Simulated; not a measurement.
The starting structures come from a database of crystals and need not be the phases stable at ambient conditions.

## Evanescent states of AlPO$_{4}$ (P3_121, not sure to be the ambient phase, 18 atoms a cell, 12.9 Å³ an atom, 4 GPa at this level) along the normal of (101)

All values below come from PBEsol (plane waves, PAW).

The gap is the functional's own, uncorrected, and κ follows it; spin-orbit coupling is left out.

Energies count from the valence-band top; κ is the least over a 6×4 mesh across the current.

```csv
E (eV),κ (1/Å),where
0.14,0.298,off Γ
0.41,0.402,off Γ
0.68,0.470,off Γ
0.94,0.500,Γ
1.22,0.507,Γ
1.49,?,Γ
1.75,?,Γ
2.02,?,Γ
2.29,?,Γ
2.56,?,Γ
2.83,?,Γ
3.10,?,Γ
3.38,?,Γ
3.65,?,Γ
3.92,?,Γ
4.18,?,Γ
4.46,?,Γ
4.72,0.352,Γ
5.00,0.311,Γ
5.26,0.259,Γ
5.54,0.188,Γ
5.80,0.016,Γ
```

**Question.** What belongs in the gaps?

**Answer.** 
- 1.49, κ (1/Å): 0.511
- 1.75, κ (1/Å): 0.512
- 2.02, κ (1/Å): 0.512
- 2.29, κ (1/Å): 0.508
- 2.56, κ (1/Å): 0.503
- 2.83, κ (1/Å): 0.495
- 3.10, κ (1/Å): 0.484
- 3.38, κ (1/Å): 0.471
- 3.65, κ (1/Å): 0.455
- 3.92, κ (1/Å): 0.435
- 4.18, κ (1/Å): 0.412
- 4.46, κ (1/Å): 0.385
